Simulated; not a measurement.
The reference is K2Sn2O3 (space group R-3m, No. 166; a = 6.0216 Å, c = 14.0887 Å (hexagonal axes)).

Levels (PAW): PBEsol (420 eV, no spin-orbit coupling); r2SCAN (500 eV, no spin-orbit coupling).

Its gap is 0.98 eV with PBEsol and 1.32 eV with r2SCAN.

Perturbation: every lattice vector is shortened by 2.47 %; the atoms relax in the strained cell.

With PBEsol the gap becomes 0.73 eV.

Task: If the r2SCAN correction stayed the same, what would the r2SCAN gap be, and what does the r2SCAN run give?

Result: A rigid correction of +0.34 eV gives 1.07 eV. The r2SCAN run gives 1.06 eV, so the two effects roughly add.

Single points use the geometry relaxed with PBEsol. No phonon test of stability was made.
